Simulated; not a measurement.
Base system: W in the bcc (W type) structure (space group Im-3m, No. 229; a = 3.184 Å; relaxed with 0.1 eV smearing). Axes: x, y, z lie along the cube axes.

(Cell as relaxed with PBE.)

Levels (PAW): PBE (420 eV, without spin-orbit coupling); r2SCAN (500 eV, no spin-orbit coupling).

Each level relaxes its own structure.

```json
[
 {"base": "volume per atom", "PBE": "16.14 Å³", "r2SCAN": "15.91 Å³"},
 {"base": "lattice parameter a", "PBE": "3.184 Å", "r2SCAN": "3.169 Å"},
 {"base": "band gap", "PBE": "zero", "r2SCAN": "zero"}
]
```

The change: compressive biaxial strain of 3.36 % in the plane normal to [111], as in epitaxy on a mismatched substrate; the out-of-plane cell vector and the atoms relax.

```csv
quantity,PBE,r2SCAN
energy relative to the base (free energy F),+63 meV/atom,(withheld)
mean in-plane stress (compression positive),+19.0 GPa,(withheld)
out-of-plane strain,+3.33 %,(withheld)
```

### Question
What does r2SCAN give?

### Answer

- energy relative to the base (free energy F), r2SCAN: +65 meV/atom
- mean in-plane stress (compression positive), r2SCAN: +20.0 GPa
- out-of-plane strain, r2SCAN: +3.32 %

PBE's energy relative to the base lies 2.5 meV/atom below r2SCAN's; PBE's in-plane stress lies 1.0 GPa below r2SCAN's. Neither level is exact; r2SCAN is the comparison here, not a measurement.

Whether these cells are dynamically stable was not tested. The final runs are not spin-polarised.
